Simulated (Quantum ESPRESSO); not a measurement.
## Several settings converged on Cr (P-3m1, 2 atoms in the cell)

```
Cr
1.0
    2.43626     0.00000     0.00000
   -1.21813     2.10986     0.00000
    0.00000     0.00000     4.46821
Cr
2
Direct
  0.33333   0.66667   0.26119
  0.66667   0.33333   0.75000
```

Base method: LDA (PZ), PSlibrary PAW (LDA) pseudopotentials (plane waves; Quantum ESPRESSO).

Base settings: ecutwfc = 55 Ry; ecutrho = 495 Ry; occupations = smearing; smearing = gaussian; degauss = 0.0073499 Ry; potentials = {Cr: Cr.pz-spn-kjpaw_psl.1.0.0.UPF}; K_POINTS = automatic 5 5 3 0 0 0; conv_thr = 1e-10 Ry; mixing_beta = 0.7.

The count of work is k-points × plane waves × bands × iterations; it is no time. Core times come from one kind of shared machine, to one figure; runs under 30 s give none.

**The cutoff for other potential files**

Level: DFT, LDA (PW92), plane waves, PseudoDojo standard norm-conserving (LDA) pseudopotentials.

In this ladder: ecutrho = default; pseudopotentials = {Cr: Cr.upf}.

The second cell is the first with its lattice scaled by 0.98.

The mesh stays at the base's, so the ladder's end is converged at best in this setting alone.

Only quantities that move along the ladder and can be compared are tabulated.

```csv
ecutwfc,free energy less the last step's (meV/atom),energy of the compressed cell less the first (meV/atom),pressure (GPa),largest difference of a force vector from the last step's (eV/Å),count of work / last
43 Ry,8578.47,-37.20,-419.62,0.337,0.086
52 Ry,2708.98,-2.98,-193.32,0.109,0.13
66 Ry,285.21,-1.49,-39.93,0.075,0.18
81 Ry,10.44,5.84,-8.71,0.004,0.28
95 Ry,0.47,6.17,-6.71,0.000,0.35
114 Ry,0.20,6.17,-6.67,0.000,0.43
142 Ry,0.10,6.17,-6.67,0.000,0.65
190 Ry,0.00,6.17,-6.68,0.000,1.0
```

Coarsest ecutwfc that holds the pressure within 0.5 GPa of the last step, with all finer ones: 95 Ry, at 0.35 of the last step's count of work; the step before is off by 2.0 GPa.

Coarsest ecutwfc that holds the forces within 0.005 eV/Å of the last step, with all finer ones: 81 Ry, at 0.28 of the last step's count of work; the step before is off by 0.075 eV/Å.

Coarsest ecutwfc that holds the free energy within 2 meV/atom of the last step, with all finer ones: 95 Ry, at 0.35 of the last step's count of work; the step before is off by 10 meV/atom.

The energy difference between the two cells stays within 1 meV/atom of the last step's from 81 Ry on, the total only from 95 Ry on: much of the error is common to both cells and cancels.

At the lowest cutoff the pressure lies 413 GPa under the last step's, the usual sign of Pulay stress in an incomplete plane-wave basis.

**The relaxed cell against the cutoff**

On Cr (P6_3/mmc, 2 atoms in the cell): atoms on their sites.

In this ladder: calculation = vc-relax; tprnfor = default; tstress = default. Moved along: ecutrho.

The mesh stays at the base's, so the ladder's end is converged at best in this setting alone.

Only quantities that move along the ladder and can be compared are tabulated.

```csv
ecutwfc,relaxed volume (Å³/atom),relaxation steps,core time / last (rough)
55 Ry,11.132,4,0.3
66 Ry,11.115,4,0.5
82 Ry,11.184,4,0.7
110 Ry,11.191,4,1
```

Coarsest ecutwfc that holds the relaxed volume within 0.022 Å³/atom of the last step, with all finer ones: 82 Ry; the step before is off by 0.076 Å³/atom.

At the lowest cutoff the cell relaxes to a volume 0.5 % smaller than at the highest.

On the base run: the cell is a hexagonal (hcp-type) form of chromium, not the body-centred cubic metal that is stable at ambient conditions. It comes from a database of computed structures, without a prior relaxation at this level. Its lattice was rescaled by up to half a per cent. One atom was moved a little off its site on purpose. Spin polarisation is off. Without a gap this mesh is coarse (it stands for a supercell whose shortest vector is 12 Å).

Left out of this page: 4 runs of the series failed or unconverged.
